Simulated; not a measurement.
Consider SnO2 in the rutile structure (space group P4_2/mnm, No. 136; a = 4.8276 Å, c = 3.2379 Å). Axes: x, y, z lie along a, b, c of the conventional cell.

(Cell as relaxed with PBE.)

Levels (PAW, earlier PAW set): PBE (420 eV, no spin-orbit coupling); PBEsol (420 eV, without spin-orbit coupling).

Each level relaxes its own structure.

| base | PBE | PBEsol |
|---|---|---|
| volume per atom | 12.58 Å³ | 12.17 Å³ |
| lattice parameter a | 9.123 bohr | 9.011 bohr |
| band gap | 0.68 eV | 0.92 eV |

The change: the symmetric strain tensor [-0.0101 0.0016 0.0156; 0.0016 -0.0028 0.0086; 0.0156 0.0086 -0.0067], atoms relaxed at fixed cell.

| quantity | PBE | PBEsol |
|---|---|---|
| stress (xx, yy, zz, yz, xz, xy; compression positive) | (3.64, 3.20, 4.38, -1.52, -2.71, -0.56) GPa | ___ |
| band gap | 0.88 eV | ___ |
| energy relative to the base (free energy F) | +7.3 meV/atom | ___ |

### Question
What does PBEsol give?

### Answer

- stress (xx, yy, zz, yz, xz, xy; compression positive), PBEsol: (3.99, 3.58, 4.75, -1.60, -2.85, -0.61) GPa
- band gap, PBEsol: 1.13 eV
- energy relative to the base (free energy F), PBEsol: +7.5 meV/atom

PBE's band gap lies 0.25 eV below PBEsol's. Neither level is exact; PBEsol is the comparison here, not a measurement.

No phonon test of stability was made.
